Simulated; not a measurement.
Cell and atoms of amorphous Ta$_{16}$O$_{40}$H$_{2}$: The frame is taken from the quench, at a set temperature of 300 K (mean kinetic temperature of the stretch 324 K), run with the CHGNet potential and a short-range wall. O atoms were pushed apart under 1.9 Å during the dynamics, to hinder bonds among them. The volume is set by the preparation, not predicted. It is a model cell: composition and starting density were chosen by hand, and all elements were melted together. Formal charges leave 2 electrons over. Levels lie close to the Fermi energy in this frame, and no moments were tried. The stretch lasted under a few ps.

```
Ta8HO20
1.0
    9.29584     0.00000     0.00000
    0.00000     9.29584     0.00000
    0.00000     0.00000     9.29584
Ta O H
16 40 2
Direct
  0.66943   0.83861   0.49258
  0.27603   0.70737   0.50922
  0.40283   0.35968   0.36656
  0.38353   0.61597   0.88670
  0.64792   0.48325   0.09617
  0.60407   0.93216   0.84837
  0.91834   0.03241   0.05027
  0.07297   0.75321   0.79182
  0.10587   0.31911   0.19063
  0.41151   0.20786   0.92636
  0.83139   0.18007   0.67576
  0.72760   0.54459   0.70296
  0.07205   0.96732   0.40511
  0.59086   0.07247   0.19703
  0.17467   0.23111   0.62272
  0.97445   0.67853   0.25210
  0.45991   0.80376   0.51683
  0.52820   0.13577   0.77706
  0.01222   0.22103   0.02808
  0.11908   0.30565   0.39194
  0.79626   0.60361   0.19459
  0.80983   0.13756   0.87084
  0.24302   0.05175   0.49097
  0.00697   0.09121   0.57635
  0.44051   0.83299   0.87967
  0.19786   0.70089   0.94655
  0.97667   0.85072   0.13614
  0.12279   0.82323   0.59899
  0.00942   0.33275   0.67338
  0.69352   0.79854   0.73172
  0.89160   0.85439   0.40298
  0.06338   0.08414   0.23643
  0.24240   0.17287   0.80180
  0.48597   0.15853   0.34791
  0.92282   0.62969   0.74544
  0.32118   0.55089   0.38794
  0.72008   0.93252   0.01635
  0.53320   0.57349   0.75754
  0.74020   0.48215   0.90827
  0.45040   0.03028   0.05424
  0.58331   0.26852   0.05448
  0.79372   0.11345   0.19731
  0.62563   0.90478   0.31268
  0.51113   0.62492   0.05400
  0.73520   0.35360   0.63751
  0.18183   0.79947   0.33289
  0.25490   0.62593   0.69438
  0.04150   0.59357   0.44246
  0.30919   0.29257   0.17566
  0.72633   0.03174   0.57924
  0.70813   0.63863   0.50696
  0.57241   0.44770   0.29480
  0.34747   0.32653   0.55897
  0.99073   0.91193   0.87434
  0.35864   0.40925   0.91125
  0.06940   0.51680   0.15015
  0.33601   0.05407   0.43284
  0.00512   0.50039   0.47552
```

Method: PBE, scalar-relativistic without spin-orbit coupling (plane waves to 420 eV, PAW). Sampling: the zone centre alone; Fermi-Dirac width 0.02 eV; no spin polarisation. One k-point is coarse where levels lie close to the Fermi energy, as here: forces can move by some tenths of an eV/Å on a denser mesh.

What static pressure (without the ions' kinetic part) does the frame have on this sampling and cutoff?

-0.04 GPa

Predict the force on each atom.


```csv
atom,Fx,Fy,Fz
Ta1,1.36,-0.48,1.85
Ta2,1.24,-0.27,-1.76
Ta3,-0.49,0.51,-2.10
Ta4,-1.43,0.02,0.14
Ta5,0.77,0.08,-0.29
Ta6,0.30,1.91,-0.15
Ta7,0.47,0.24,0.12
Ta8,0.07,-0.46,-0.95
Ta9,0.29,-1.67,-0.05
Ta10,0.51,0.10,0.39
Ta11,1.42,-0.39,0.81
Ta12,0.53,1.90,0.98
Ta13,-2.70,-1.70,-1.23
Ta14,0.93,0.28,-0.60
Ta15,-1.04,-0.03,-0.81
Ta16,0.64,0.96,0.43
O17,-0.85,-0.16,0.33
O18,0.15,-1.27,1.15
O19,0.72,0.75,0.26
O20,-0.03,0.55,-0.17
O21,-0.50,-0.89,-0.45
O22,0.40,-0.23,-1.65
O23,3.08,0.89,-0.12
O24,-0.54,-0.38,-0.25
O25,-0.36,-1.14,-0.77
O26,-0.27,-0.47,-0.03
O27,-0.14,-1.09,0.19
O28,-0.71,1.45,0.57
O29,-0.07,-0.39,0.39
O30,0.12,0.14,-0.48
O31,-0.14,-0.17,0.56
O32,0.17,-0.24,0.67
O33,-0.02,-0.32,0.39
O34,0.11,0.08,0.15
O35,-0.18,-0.38,0.24
O36,0.43,-0.35,-0.03
O37,-0.81,-0.33,0.16
O38,0.44,-0.16,-1.48
O39,-0.41,0.20,0.89
O40,-0.58,0.91,-0.47
O41,0.20,0.89,0.98
O42,-0.65,0.59,0.14
O43,-0.82,0.26,-1.84
O44,0.30,-0.83,0.20
O45,-0.79,0.12,-0.75
O46,-0.22,0.68,0.27
O47,0.43,-0.72,1.07
O48,-0.61,0.23,-0.39
O49,-0.37,0.79,-0.08
O50,-0.31,-0.11,0.12
O51,0.24,-0.31,0.65
O52,-0.25,-1.00,0.38
O53,0.53,-0.08,0.81
O54,-0.03,0.83,-0.08
O55,0.11,0.50,0.13
O56,-0.35,-0.31,0.77
H57,-0.67,0.31,0.83
H58,0.37,0.15,-0.01
```
(forces in eV/Å)
